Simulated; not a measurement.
A structure of rhombohedral Sb (0 0 1) on Si0.875Ge0.125, ordered (1 1 1) (film strained to the substrate, started from cuts of the bulks and a machine-learned relaxation) off equilibrium:

```yaml
crystal:
  lattice:
    - [7.77865, 0.00000, -0.01046]
    - [-3.88933, 6.73651, 0.00813]
    - [1.90773, -2.23373, 27.09266]
  atoms:
    - { symbol: Ge, position: [0.95626, 0.95929, 0.07010] }
    - { symbol: Si, position: [0.46053, 0.47044, 0.07006] }
    - { symbol: Si, position: [0.30457, 0.63693, 0.04210] }
    - { symbol: Si, position: [0.79791, 0.12677, 0.03874] }
    - { symbol: Si, position: [0.46640, 0.97605, 0.07073] }
    - { symbol: Si, position: [0.96900, 0.46689, 0.06989] }
    - { symbol: Si, position: [0.79202, 0.60661, 0.04058] }
    - { symbol: Si, position: [0.29764, 0.12964, 0.04132] }
    - { symbol: Ge, position: [0.62181, 0.33800, 0.18726] }
    - { symbol: Si, position: [0.12091, 0.83636, 0.18732] }
    - { symbol: Si, position: [0.95504, 0.99240, 0.15896] }
    - { symbol: Si, position: [0.45425, 0.49695, 0.15742] }
    - { symbol: Si, position: [0.12070, 0.33579, 0.18719] }
    - { symbol: Si, position: [0.62054, 0.83656, 0.18741] }
    - { symbol: Si, position: [0.45509, 0.99101, 0.15799] }
    - { symbol: Si, position: [0.96197, 0.49584, 0.15725] }
    - { symbol: Ge, position: [0.27865, 0.70730, 0.30450] }
    - { symbol: Si, position: [0.77871, 0.20693, 0.30460] }
    - { symbol: Si, position: [0.61428, 0.36495, 0.27636] }
    - { symbol: Si, position: [0.11229, 0.86607, 0.27486] }
    - { symbol: Si, position: [0.77886, 0.70795, 0.30451] }
    - { symbol: Si, position: [0.27861, 0.20713, 0.30467] }
    - { symbol: Si, position: [0.11229, 0.36027, 0.27492] }
    - { symbol: Si, position: [0.61796, 0.86608, 0.27484] }
    - { symbol: Ge, position: [0.93780, 0.08032, 0.42253] }
    - { symbol: Si, position: [0.43681, 0.57982, 0.42195] }
    - { symbol: Si, position: [0.27157, 0.73647, 0.39349] }
    - { symbol: Si, position: [0.77023, 0.23764, 0.39229] }
    - { symbol: Si, position: [0.43676, 0.07888, 0.42212] }
    - { symbol: Si, position: [0.93515, 0.57931, 0.42115] }
    - { symbol: Si, position: [0.77020, 0.73358, 0.39209] }
    - { symbol: Si, position: [0.27631, 0.23809, 0.39241] }
    - { symbol: Ge, position: [0.58842, 0.44912, 0.53984] }
    - { symbol: Si, position: [0.09572, 0.95333, 0.53869] }
    - { symbol: Si, position: [0.93939, 0.12085, 0.51172] }
    - { symbol: Si, position: [0.43068, 0.61685, 0.50941] }
    - { symbol: Si, position: [0.09759, 0.46733, 0.53780] }
    - { symbol: Si, position: [0.60431, 0.95684, 0.53883] }
    - { symbol: Si, position: [0.42927, 0.10141, 0.50962] }
    - { symbol: Si, position: [0.92803, 0.61375, 0.50812] }
    - { symbol: Sb, position: [0.09147, 0.11049, 0.95975] }
    - { symbol: Sb, position: [0.37857, 0.73495, 0.95040] }
    - { symbol: Sb, position: [0.74560, 0.46149, 0.94812] }
    - { symbol: Sb, position: [0.73827, 0.76820, 0.89590] }
    - { symbol: Sb, position: [0.06010, 0.39282, 0.89391] }
    - { symbol: Sb, position: [0.40893, 0.08779, 0.89578] }
    - { symbol: Sb, position: [0.77576, 0.71161, 0.68045] }
    - { symbol: Sb, position: [0.07987, 0.35787, 0.69002] }
    - { symbol: Sb, position: [0.39739, 0.02804, 0.68647] }
    - { symbol: Sb, position: [0.09145, 0.64289, 0.62591] }
    - { symbol: Sb, position: [0.43706, 0.36721, 0.63276] }
    - { symbol: Sb, position: [0.72075, 0.00554, 0.63016] }
    - { symbol: Sb, position: [0.11048, 0.78665, 0.82196] }
    - { symbol: Sb, position: [0.44592, 0.45034, 0.81480] }
    - { symbol: Sb, position: [0.76074, 0.10938, 0.81806] }
    - { symbol: Sb, position: [0.11376, 0.08907, 0.76098] }
    - { symbol: Sb, position: [0.43687, 0.75913, 0.76332] }
    - { symbol: Sb, position: [0.78926, 0.43848, 0.76396] }
```

Computed with PBE (plane waves to 420 eV, PAW). Scalar-relativistic, without spin–orbit coupling; the runs are not spin-polarised. Its k-point mesh 4×4×1, Fermi–Dirac width 0.05 eV.

### Question
What forces act on the atoms (eV/Å, in the order given), and what is the pressure?

### Answer
```tsv
atom	Fx	Fy	Fz
Ge1	-0.146	0.073	0.221
Si2	0.028	-0.198	0.013
Si3	0.064	-0.017	0.204
Si4	0.374	0.027	-0.217
Si5	0.065	0.109	-0.103
Si6	-0.100	-0.343	-0.046
Si7	0.062	0.249	0.348
Si8	-0.200	-0.028	0.028
Ge9	-0.014	0.005	-0.084
Si10	-0.016	0.032	0.024
Si11	0.043	-0.193	0.174
Si12	-0.010	0.011	0.105
Si13	0.009	0.018	-0.093
Si14	0.001	0.034	0.007
Si15	-0.072	0.089	0.113
Si16	0.031	0.077	0.130
Ge17	-0.008	-0.008	-0.011
Si18	-0.010	-0.001	-0.012
Si19	0.020	0.031	0.039
Si20	-0.005	0.019	0.042
Si21	-0.025	0.019	-0.009
Si22	0.022	0.012	-0.031
Si23	-0.011	-0.046	-0.004
Si24	-0.014	0.039	0.029
Ge25	-0.035	0.196	-0.106
Si26	0.009	0.000	-0.113
Si27	0.017	0.032	0.108
Si28	-0.025	0.007	-0.125
Si29	0.154	-0.004	-0.097
Si30	-0.160	-0.140	-0.131
Si31	0.006	-0.023	0.041
Si32	0.002	0.008	0.058
Ge33	-0.031	-0.223	-0.347
Si34	0.145	-0.096	0.369
Si35	0.157	-0.217	-0.006
Si36	0.075	-0.039	0.058
Si37	-0.114	-0.122	-0.304
Si38	0.021	0.033	-0.335
Si39	-0.331	0.033	0.030
Si40	0.117	0.346	0.058
Sb41	-0.480	0.081	-0.327
Sb42	0.028	0.313	-0.483
Sb43	0.193	-0.097	-0.340
Sb44	0.248	0.030	0.113
Sb45	0.367	0.528	0.351
Sb46	0.001	0.074	0.045
Sb47	-0.202	-0.244	0.254
Sb48	-0.220	0.431	-0.203
Sb49	0.498	0.128	-0.160
Sb50	-0.108	0.613	0.294
Sb51	-0.045	-0.228	0.237
Sb52	0.319	0.174	0.326
Sb53	-0.033	-0.096	0.076
Sb54	-0.175	-0.370	0.580
Sb55	-0.050	-0.216	-0.143
Sb56	-0.272	-0.307	0.441
Sb57	-0.089	-0.242	-0.534
Sb58	-0.075	-0.375	-0.545
```

Pressure: -0.08 GPa.
